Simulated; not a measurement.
# Response to strain in TiB2

Consider TiB2 (space group P6/mmm, No. 191; relaxed with 0.1 eV smearing).

```yaml
crystal:
  lattice:
    - [3.03238, 0.00000, 0.00000]
    - [-1.51619, 2.62612, 0.00000]
    - [0.00000, 0.00000, 3.22383]
  atoms:
    - { symbol: Ti, position: [0.00000, 0.00000, 0.00000] }
    - { symbol: B, position: [0.66667, 0.33333, 0.50000] }
    - { symbol: B, position: [0.33333, 0.66667, 0.50000] }
```

Cartesian axes are those of the cell as printed.

Strains are applied to the cell and any free atomic positions relax.

Method: PBE (plane waves to 420 eV, PAW, no SOC).

Notes on the quantities. pressure: mean of the normal stresses, compression positive; energy relative to the base: free energy F.

| change | pressure | energy relative to the base | shortest interatomic distance |
|---|---|---|---|
| base | 0.0 GPa | 0 meV/atom | 1.751 Å |
| uniaxial strain ε_xx = −2.50 % | 7.4 GPa | +11 meV/atom | 1.721 Å |
| uniaxial strain ε_xx = −2.00 % | 5.8 GPa | +7.2 meV/atom | 1.727 Å |
| uniaxial strain ε_xx = −1.50 % | 4.3 GPa | +4.0 meV/atom | 1.733 Å |
| uniaxial strain ε_xx = −1.00 % | 2.8 GPa | +1.8 meV/atom | 1.739 Å |
| uniaxial strain ε_xx = −0.50 % | 1.4 GPa | +0.4 meV/atom | 1.745 Å |
| uniaxial strain ε_xx = +0.50 % | -1.3 GPa | +0.4 meV/atom | 1.752 Å |
| uniaxial strain ε_xx = +2.00 % | -5.1 GPa | +6.7 meV/atom | 1.754 Å |
| uniaxial strain ε_xx = +2.50 % | -6.3 GPa | +10 meV/atom | 1.755 Å |
| uniaxial strain ε_xx = +3.00 % | -7.5 GPa | +15 meV/atom | 1.755 Å |

No phonon test of stability was made. The final runs are not spin-polarised.

The program is an electronic-structure code.
